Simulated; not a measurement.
A computed series for MgSe: response to strain

The reference is MgSe in the rock salt structure (space group Fm-3m, No. 225).

```yaml
crystal:
  lattice:
    - [0.00000, 2.75415, 2.75415]
    - [2.75415, 0.00000, 2.75415]
    - [2.75415, 2.75415, 0.00000]
  atoms:
    - { symbol: Se, position: [0.00000, 0.00000, 0.00000] }
    - { symbol: Mg, position: [0.50000, 0.50000, 0.50000] }
```

Cartesian axes are those of the cell as printed.

Strains are applied to the cell and any free atomic positions relax; under biaxial strain the out-of-plane vector relaxes too.

Computed with PBE/PAW, no spin-orbit coupling, earlier PAW set.

Notes on the quantities. pressure: mean of the normal stresses, compression positive.

| change | band gap | smallest direct gap | volume per atom | gap character | pressure |
|---|---|---|---|---|---|
| base | 1.77 eV | 2.40 eV | 20.89 Å³ | indirect, Γ → X | 0.00 GPa |
| biaxial strain +1.48 %, plane normal [001], relaxed out of plane | 1.64 eV | 2.23 eV | 21.33 Å³ | indirect, Γ → M | -1.15 GPa |
| biaxial strain +2.61 %, plane normal [001], relaxed out of plane | 1.55 eV | 2.11 eV | 21.67 Å³ | indirect, Γ → M | -1.87 GPa |
| biaxial strain +4.98 %, plane normal [001], relaxed out of plane | 1.41 eV | 1.87 eV | 22.41 Å³ | indirect, Γ → M | -3.07 GPa |
| biaxial strain −4.10 %, plane normal [111], relaxed out of plane | (withheld) | (withheld) | (withheld) | indirect, Γ → F | (withheld) |
| biaxial strain +2.17 %, plane normal [111], relaxed out of plane | 1.51 eV | 1.99 eV | 21.55 Å³ | indirect, Γ → F | -1.76 GPa |
| isotropic strain −4.33 % | 1.99 eV | 3.34 eV | 18.29 Å³ | indirect, Γ → X | 10.57 GPa |
| isotropic strain +5.85 % | 1.44 eV | – | 24.78 Å³ | direct at Γ | -7.26 GPa |
| uniaxial strain ε_zz = +0.85 % | 1.72 eV | 2.32 eV | 21.07 Å³ | indirect, Γ → X | -0.50 GPa |
| tensor shear ε_yz = −3.66 % | 1.28 eV | 1.97 eV | 20.86 Å³ | indirect, Γ → X | 0.09 GPa |

Question: Some entries are withheld; estimate them.

Answer: 
- biaxial strain −4.10 %, plane normal [111], relaxed out of plane, band gap: 1.59 eV
- biaxial strain −4.10 %, plane normal [111], relaxed out of plane, smallest direct gap: 2.47 eV
- biaxial strain −4.10 %, plane normal [111], relaxed out of plane, volume per atom: 19.66 Å³
- biaxial strain −4.10 %, plane normal [111], relaxed out of plane, pressure: 4.20 GPa

No phonon test of stability was made. Labels are those of the standard path for the cell's own space group.
